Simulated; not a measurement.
Base system: HfC in the rock salt structure (space group Fm-3m, No. 225; relaxed with 0.1 eV smearing).

```yaml
crystal:
  lattice:
    - [0.00000, 2.32565, 2.32565]
    - [2.32565, 0.00000, 2.32565]
    - [2.32565, 2.32565, 0.00000]
  atoms:
    - { symbol: Hf, position: [0.00000, 0.00000, 0.00000] }
    - { symbol: C, position: [0.50000, 0.50000, 0.50000] }
```

Cartesian axes are those of the cell as printed.

Level of theory: PBE/PAW, no spin-orbit coupling.

Strains are applied to the cell and any free atomic positions relax; under biaxial strain the out-of-plane vector relaxes too.

One change was made to it. Results:

The pressure (mean of the normal stresses, compression positive) goes from zero to 7.8 GPa; the energy rises by 18 meV/atom.

Q: Which change produced these results?
A. biaxial strain +1.25 %, plane normal [111], relaxed out of plane
B. biaxial strain −0.42 %, plane normal [111], relaxed out of plane
C. biaxial strain −2.08 %, plane normal [111], relaxed out of plane
D. biaxial strain +2.50 %, plane normal [111], relaxed out of plane

A: C, biaxial strain −2.08 %, plane normal [111], relaxed out of plane. For comparison, the energy relative to the base in the other runs: biaxial strain +2.50 %, plane normal [111], relaxed out of plane gives +24 meV/atom; biaxial strain +1.25 %, plane normal [111], relaxed out of plane gives +6.2 meV/atom; biaxial strain −0.42 %, plane normal [111], relaxed out of plane gives +0.7 meV/atom.

No phonon test of stability was made. All final runs are without spin polarisation.
